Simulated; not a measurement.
## A computed series for ZnS: point defects

Base system: a 24-atom supercell of ZnS in the wurtzite structure (space group P6_3mc, No. 186) at its relaxed geometry.

```
ZnS
1.0
    5.76766    -3.32996    -6.30566
    3.84511     6.65992     0.00000
    1.92255    -3.32996     6.30566
Zn S
12 12
Direct
  0.77783   0.44442   0.77768
  0.44449   0.61109   0.44435
  0.11116   0.77775   0.11101
  0.77783   0.94442   0.77768
  0.44449   0.11109   0.44435
  0.11116   0.27775   0.11101
  0.72227   0.30553   0.22213
  0.38894   0.47220   0.88879
  0.05560   0.63886   0.55546
  0.72227   0.80553   0.22213
  0.38894   0.97220   0.88879
  0.05560   0.13886   0.55546
  0.90266   0.38200   0.52801
  0.56933   0.54867   0.19467
  0.23600   0.71534   0.86134
  0.90266   0.88200   0.52801
  0.56933   0.04867   0.19467
  0.23600   0.21534   0.86134
  0.84711   0.24311   0.97245
  0.51377   0.40978   0.63912
  0.18044   0.57645   0.30579
  0.84711   0.74311   0.97245
  0.51377   0.90978   0.63912
  0.18044   0.07645   0.30579
```

One neutral defect a cell, atoms relaxed at fixed cell.

Computed with PBE (plane waves to 420 eV, PAW, scalar-relativistic without spin-orbit coupling).

```tsv
change	gap of the supercell	largest displacement of a host atom from its site in the perfect cell	total moment of the cell
perfect supercell	2.08 eV	–	–
Mo on a S site, symmetric start	0.46 eV	1.40 Å	2.0 μB
S vacancy	1.63 eV	0.71 Å	0.0 μB
Li interstitial (started 2.15 Å from the nearest host atom), symmetric start	zero	about 0.2 Å	0.0 μB
```

Other magnetic orders, which the real material may have, were not ruled out. In so small a cell the defect repeats every few ångströms: this is an ordered compound, not a dilute defect. A case with no gap was solved on a k-mesh chosen for an insulator, which is coarse for it. Defects with a symmetric start began with the host atoms exactly on their perfect-crystal sites; the supercell with its defect has no symmetry (P1), so none was imposed, though a nearby lower minimum may have been missed; the others started slightly shaken. Starting moments died away, wholly or in part, for S vacancy and Li interstitial (started 2.15 Å from the nearest host atom); another magnetic solution may exist. Where the two band edges lie in opposite spin channels, the gap is a spin-flip gap.

The program is an electronic-structure code.
